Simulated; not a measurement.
Results of HSE06 (PAW) for Mg2C (model structure, from the fluorite type, Fm-3m, No. 225).

Numerical settings: plane-wave cutoff 460 eV, 8×8×8 k mesh, Fermi–Dirac smearing 0.05 eV, scalar-relativistic PAW data made under PBE.

The cell is the one relaxed with PBEsol. Conventional cell: a = 5.4233 Å, b = 5.4233 Å, c = 5.4233 Å, α = 90.00°, β = 90.00°, γ = 90.00°.

```
Mg2C
1.0
    0.00000     2.71164     2.71164
    2.71164     0.00000     2.71164
    2.71164     2.71164     0.00000
C Mg
1 2
Direct
  0.00000   0.00000   0.00000
  0.25000   0.25000   0.25000
  0.75000   0.75000   0.75000
```

### Question
List the 5 lowest band energies at Γ above −25 eV (eV, relative to the valence band maximum), grouping those that round alike.

### Answer
At Γ: -11.97, 0.00 (×3), 2.30.

Note: the cell keeps the symmetry of its start, so it can be a saddle point; cell and atoms aren't relaxed at this level (pressure -0.5 GPa).

A model structure was made by putting elements into a prototype or built by hand; it is no filed structure, need not be a known phase, and can be a saddle point held by its symmetry.

The program is a first-principles code.
